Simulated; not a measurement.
GaP under a change: strain tensor (xx, yy, zz, yz, xz, xy) = (−1.79, −1.00, +1.33, +1.34, +0.10, +0.93) %

Base system: GaP in the zinc blende structure (space group F-43m, No. 216; a = 5.5064 Å). Axes: x, y, z lie along the cube axes.

The change: the symmetric strain tensor [-0.0179 0.0093 0.0010; 0.0093 -0.0100 0.0134; 0.0010 0.0134 0.0133]; the atoms relax in the strained cell.

All numbers come from PBE (plane waves to 420 eV, PAW, no spin-orbit coupling), earlier PAW set. k-mesh 10×10×10 (Γ-centred); smearing 0.05 eV (Fermi–Dirac).

The volume per atom shrinks by 0.31 Å³ to 20.56 Å³ and the shortest interatomic distance drops by 0.050 bohr to 4.456 bohr. The energy increases by 8.2 meV/atom and the pressure (mean of the normal stresses, compression positive) increases by 1.20 GPa (0.01 GPa → 1.21 GPa). The band gap falls by 0.324 eV to 1.25 eV and the gap character goes from direct at Γ to indirect, Γ → R. The smallest direct gap decreases by 0.064 eV to 1.51 eV and the valence-band top at Γ (three highest levels, from the VBM) changes from 0.00, 0.00, 0.00 eV to 0.00, -0.12, -0.30 eV. The valley order (the lowest conduction-band minima on the path, energy above the VBM, named in the base's zone) becomes L along [1-11] 1.25 eV; a point along [100], about 1.1 Å⁻¹ from Γ 1.30 eV; L along [11-1] 1.40 eV; a point along [010], about 1.0 Å⁻¹ from Γ 1.44 eV; Γ 1.51 eV (base: Γ 1.58 eV; L along ⟨111⟩ 1.58 eV; a point along ⟨100⟩, about 1.0 Å⁻¹ from Γ 1.64 eV) and the largest internal atomic displacement comes out as 0.012 Å. The stress (xx, yy, zz, yz, xz, xy; compression positive) amounts to (2.15, 1.66, -0.18, -1.72, -0.15, -1.28) GPa.

Stability against distortions was not tested. The real GaP has an indirect gap at ambient pressure; PBE orders its close-lying valleys differently. Labels are those of the standard path for the cell's own space group.

The program is an electronic-structure code.
